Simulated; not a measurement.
A periodic model of amorphous Te$_{64}$: The frame is taken from the quench, at a set temperature of 405 K (mean kinetic temperature of the ramp that ends there 430 K), run with the CHGNet potential and a short-range wall. The volume is set by the preparation, not predicted. It is a model cell: composition and starting density were chosen by hand, and all elements were melted together. Levels lie close to the Fermi energy in this frame, and no moments were tried. The stretch lasted under a few ps.

```
Te
1.0
   13.42700     0.00000     0.00000
    0.00000    13.42700     0.00000
    0.00000     0.00000    13.42700
Te
64
Direct
  0.06766   0.43011   0.63196
  0.61303   0.22671   0.54097
  0.98621   0.31071   0.90173
  0.70663   0.48795   0.08238
  0.88284   0.75980   0.83873
  0.93043   0.85170   0.18072
  0.50901   0.44101   0.46458
  0.37278   0.14419   0.62832
  0.45843   0.59459   0.03624
  0.65842   0.82178   0.66534
  0.81767   0.82475   0.52754
  0.44929   0.40626   0.17561
  0.55051   0.79647   0.07251
  0.76711   0.26729   0.12473
  0.04041   0.56434   0.28000
  0.92939   0.58311   0.96251
  0.98150   0.00161   0.54025
  0.30655   0.60673   0.89604
  0.97847   0.33463   0.18493
  0.38444   0.02138   0.08254
  0.49519   0.82722   0.87727
  0.02553   0.56269   0.78764
  0.30584   0.97560   0.87174
  0.57521   0.52442   0.81171
  0.37643   0.25538   0.06452
  0.65034   0.04468   0.89868
  0.66890   0.57222   0.48617
  0.81773   0.59018   0.22956
  0.95314   0.14381   0.77373
  0.12095   0.81234   0.97735
  0.51926   0.04841   0.23217
  0.73468   0.51643   0.66897
  0.77170   0.80496   0.03378
  0.71237   0.01665   0.69735
  0.59157   0.22056   0.33991
  0.26332   0.03702   0.47828
  0.65994   0.90442   0.39672
  0.61861   0.25288   0.88336
  0.22630   0.25486   0.21790
  0.00628   0.71201   0.43028
  0.27861   0.54818   0.54772
  0.42256   0.32031   0.78308
  0.80839   0.44323   0.38373
  0.39439   0.92010   0.34893
  0.05908   0.81374   0.75071
  0.02118   0.02613   0.95609
  0.47097   0.58674   0.64179
  0.21925   0.96115   0.69642
  0.16884   0.59567   0.12112
  0.24712   0.40551   0.85934
  0.19829   0.34259   0.41279
  0.09472   0.93202   0.38526
  0.54408   0.74949   0.35221
  0.19347   0.74226   0.49264
  0.41286   0.86357   0.66466
  0.08922   0.14443   0.11614
  0.80514   0.11776   0.53679
  0.15693   0.23590   0.63292
  0.20136   0.79930   0.16386
  0.35559   0.54941   0.35965
  0.80967   0.32629   0.79355
  0.79570   0.06810   0.04564
  0.86160   0.03782   0.24213
  0.98324   0.28471   0.38413
```

Level of theory: PBE-D3(BJ), scalar-relativistic without spin-orbit coupling, PAW (unnamed code default set, large-core Te) (plane waves to 420 eV). Sampling: one k-point at (1/4, 1/4, 1/4); Fermi-Dirac width 0.05 eV; no spin polarisation. One k-point is coarse where levels lie close to the Fermi energy, as here: forces can move by some tenths of an eV/Å on a denser mesh.

Q: What static pressure (without the ions' kinetic part) does the frame have on this sampling and cutoff?

A: 0.53 GPa

Q: Predict the force on each atom.

A: 
```csv
atom,Fx,Fy,Fz
Te1,-0.47,-0.59,-0.60
Te2,-0.35,0.21,0.35
Te3,0.22,0.17,0.37
Te4,0.05,0.22,0.21
Te5,-0.82,-0.18,0.48
Te6,-0.35,-0.08,-0.08
Te7,-0.08,-1.20,-0.31
Te8,0.38,0.62,0.28
Te9,0.58,-0.35,0.44
Te10,-0.95,-0.81,0.54
Te11,0.05,-0.47,-0.34
Te12,0.46,0.77,0.04
Te13,0.35,-0.12,0.73
Te14,-0.02,0.14,-0.32
Te15,0.35,-0.59,0.17
Te16,-0.82,-0.14,0.77
Te17,0.64,-0.02,0.58
Te18,-0.64,0.09,-0.38
Te19,-0.10,0.26,-0.25
Te20,-0.93,0.08,-0.67
Te21,-0.58,0.23,-0.76
Te22,1.05,-0.01,-0.72
Te23,0.91,-0.01,2.08
Te24,0.43,0.11,0.51
Te25,0.16,-0.63,-0.68
Te26,-1.26,0.22,0.08
Te27,-0.03,1.23,-0.88
Te28,-0.64,-0.02,-0.41
Te29,0.19,-0.12,0.27
Te30,-0.43,0.45,-0.97
Te31,0.59,-0.43,0.18
Te32,0.84,-0.58,1.11
Te33,0.04,0.33,0.35
Te34,0.35,0.25,0.28
Te35,0.03,0.67,0.08
Te36,0.14,0.36,-0.76
Te37,0.85,0.80,0.05
Te38,0.06,0.04,0.09
Te39,0.85,0.67,0.76
Te40,-1.06,-0.61,-0.01
Te41,-1.11,0.27,0.58
Te42,-0.42,-0.32,-0.07
Te43,0.29,-0.01,-0.13
Te44,0.04,0.02,0.54
Te45,0.57,0.08,-0.48
Te46,0.26,-1.04,-0.68
Te47,-0.43,0.99,0.41
Te48,-0.73,-0.23,-1.10
Te49,0.30,0.16,-0.12
Te50,0.08,0.08,-0.12
Te51,-0.29,0.00,0.48
Te52,0.08,-0.01,-0.61
Te53,-0.54,-0.96,-0.29
Te54,0.91,0.47,0.34
Te55,0.37,-0.39,-0.66
Te56,-0.72,-0.63,-0.61
Te57,0.00,0.95,-1.19
Te58,0.01,0.11,-0.07
Te59,0.78,-0.07,0.67
Te60,0.21,-0.02,-0.99
Te61,-0.16,0.23,-0.19
Te62,0.10,-0.10,0.60
Te63,0.15,-0.16,0.60
Te64,0.25,-0.36,0.40
```
(forces in eV/Å)
